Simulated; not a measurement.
# fluorite (0 0 1) on diamond (0 0 1) (film strained to the substrate, faces as cut)

A periodic stack without vacuum, fluorite (0 0 1) on diamond (0 0 1) (film strained to the substrate, faces as cut): substrate slab C80, film Ca8F16, surface cells [[-3, -1], [-1, -2]] and [[0, -1], [2, 1]], film strained by +2.5 and +2.5 %, faces C/C and F/Ca as cut (like faces can put a slab off its formula).

The start was prepared with a machine-learned potential, and the result is one local minimum, with the in-plane cell held and forces under 0.04 eV/Å; the film can end far from its bulk form.

Methods: PBE (plane waves to 420 eV, PAW); HSE06 (plane waves to 420 eV, PAW). Geometries and values that name no level are of the first. Scalar-relativistic, without spin–orbit coupling; PBE gaps are too small against experiment. Its k-point mesh 4×4×1, Fermi–Dirac width 0.05 eV. HSE06 ran on meshes of its own (9×9×9, 3×3×3); its edges and gaps are taken over the mesh and over extra points off it, mostly where PBE has its edges.

```
Item                                                                                                                                                            Value
-----------------------------------------------------------------------------------------------------------------------------  --------------------------------------
interface area                                                                                                                                                31.9 Å²
period                                                                                                                                                        26.20 Å
gaps between the outermost planes at the two interfaces                                                                                               1.33 and 2.00 Å
C–Ca contacts across the interfaces within 1.22 times the sum of covalent radii                                                                        6, mean 2.72 Å
C–F contacts across the interfaces within 1.22 times the sum of covalent radii                                                                         3, mean 1.47 Å
two interfaces                                                                                                                 unlike, so that offsets are their mean
valence offset, film less substrate (PBE, at the middle of a substrate layer that carries a field)                                                           -3.80 eV
valence offset, film less substrate (HSE06 edges on the PBE line-up, at the middle of a substrate layer that carries a field)                                -4.77 eV
conduction offset (HSE06 edges on the PBE line-up, at the middle of a substrate layer that carries a field)                                                  -1.23 eV
spin-polarised check at this geometry                                                                                                 keeps a moment, energy -0.03 eV
slope of the mean potential energy in the substrate                                                                                                    -2.4 MV/cm × e
```

```
CELL_PARAMETERS angstrom
      5.64683     0.00011    -0.05864
      0.00016     5.64705     0.02640
     -1.21084     0.12112    26.21140
ATOMIC_POSITIONS crystal
  C  0.79053 0.62749 0.07025
  C  0.38404 0.81271 0.07054
  C  0.56986 0.20725 0.06663
  C  0.19212 0.41615 0.06716
  C  0.97084 0.99867 0.06991
  C  0.61244 0.79135 0.04228
  C  0.13661 0.83135 0.04353
  C  0.37547 0.32303 0.03371
  C  0.02499 0.60548 0.04478
  C  0.72775 0.02889 0.03994
  C  0.89963 0.31017 0.13634
  C  0.50659 0.50697 0.13838
  C  0.69543 0.91236 0.13989
  C  0.29411 0.11276 0.13818
  C  0.10481 0.70944 0.14002
  C  0.69497 0.41216 0.10121
  C  0.30657 0.60857 0.10585
  C  0.47777 0.01678 0.10521
  C  0.08578 0.21073 0.10117
  C  0.89133 0.81287 0.10921
  C  0.81883 0.60668 0.20679
  C  0.41815 0.80743 0.20712
  C  0.61775 0.20789 0.20672
  C  0.21848 0.40690 0.20670
  C  0.01735 0.00837 0.20683
  C  0.60936 0.70814 0.17324
  C  0.20908 0.91008 0.17326
  C  0.40911 0.30862 0.17247
  C  0.01056 0.50683 0.17243
  C  0.80758 0.11120 0.17245
  C  0.93624 0.30449 0.27496
  C  0.53584 0.50464 0.27500
  C  0.73622 0.90435 0.27502
  C  0.33635 0.10436 0.27498
  C  0.13568 0.70464 0.27502
  C  0.72679 0.40612 0.24089
  C  0.32628 0.60607 0.24098
  C  0.52791 0.00583 0.24097
  C  0.12742 0.20597 0.24089
  C  0.92700 0.80598 0.24089
  C  0.85357 0.60156 0.34320
  C  0.45333 0.80172 0.34313
  C  0.65473 0.20140 0.34311
  C  0.25422 0.40151 0.34317
  C  0.05422 0.00151 0.34319
  C  0.64475 0.70317 0.30911
  C  0.24494 0.90307 0.30906
  C  0.44522 0.30293 0.30907
  C  0.04477 0.50309 0.30911
  C  0.84546 0.10289 0.30906
  C  0.97077 0.29995 0.41150
  C  0.57191 0.49848 0.41166
  C  0.77166 0.89765 0.41091
  C  0.37195 0.09986 0.41101
  C  0.17353 0.69699 0.41150
  C  0.76264 0.40038 0.37737
  C  0.36333 0.59967 0.37734
  C  0.56289 0.00019 0.37701
  C  0.16255 0.20084 0.37726
  C  0.96348 0.79929 0.37725
  C  0.89762 0.59569 0.48190
  C  0.49999 0.79493 0.47845
  C  0.67790 0.19720 0.47895
  C  0.28560 0.39424 0.48275
  C  0.08863 0.99675 0.47553
  C  0.68558 0.69430 0.44569
  C  0.28423 0.89670 0.44416
  C  0.47612 0.30005 0.44611
  C  0.08224 0.49637 0.44712
  C  0.87648 0.09811 0.44422
  C  0.96314 0.20617 0.54443
  C  0.62060 0.51779 0.54616
  C  0.83511 0.95213 0.54177
  C  0.37275 0.02419 0.54554
  C  0.24906 0.78023 0.54342
  C  0.79466 0.38838 0.51678
  C  0.40665 0.60298 0.51629
  C  0.59704 0.99298 0.51334
  C  0.19074 0.17746 0.51410
  C  0.00550 0.80741 0.51298
  Ca 0.94060 0.05427 0.74681
  Ca 0.44725 0.52845 0.75289
  Ca 0.40593 0.08213 0.64154
  Ca 0.92360 0.57830 0.66053
  Ca 0.00173 0.06181 0.95739
  Ca 0.49319 0.54331 0.95273
  Ca 0.41949 0.06543 0.85603
  Ca 0.91740 0.54316 0.84855
  F  0.17153 0.30328 0.69652
  F  0.83336 0.66314 0.74856
  F  0.64594 0.33185 0.69254
  F  0.24547 0.81571 0.70257
  F  0.59182 0.44481 0.59696
  F  0.20736 0.70241 0.59775
  F  0.03086 0.27134 0.59746
  F  0.74893 0.91552 0.66571
  F  0.19577 0.34016 0.90549
  F  0.81140 0.74905 0.92103
  F  0.70577 0.26997 0.90795
  F  0.30196 0.86518 0.92480
  F  0.67757 0.23423 0.79906
  F  0.09080 0.87923 0.82172
  F  0.18533 0.32719 0.80019
  F  0.55181 0.71008 0.82796
```
